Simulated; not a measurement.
Take BAs in the zinc blende structure (space group F-43m, No. 216; a = 4.732 Å) as the base.

All numbers come from plane-wave PAW DFT at the LDA level (unnamed code 420 eV), without spin-orbit coupling.

Strains are applied to the cell and any free atomic positions relax.

One change was made to it. Results:

The energy goes up by 23 meV/atom; the band gap drops by 0.054 eV (1.11 eV → 1.05 eV); the hole mass (degenerate bands, along [100]) goes from 0.23, 0.23, 0.24 mₑ (at Γ) to 0.22, 0.22, 0.26 mₑ (at Γ).

### Question
Which of these changes matches the shifts?
A. isotropic strain +3.00 %
B. isotropic strain −2.00 %
C. isotropic strain −0.50 %
D. isotropic strain −2.50 %

### Answer
B, isotropic strain −2.00 %. For comparison, the energy relative to the base in the other runs: isotropic strain −2.50 % gives +37 meV/atom; isotropic strain −0.50 % gives +1.4 meV/atom; isotropic strain +3.00 % gives +45 meV/atom.

Masses are band curvatures over ±0.01 Å⁻¹ around the edge. Whether these cells are dynamically stable was not tested.
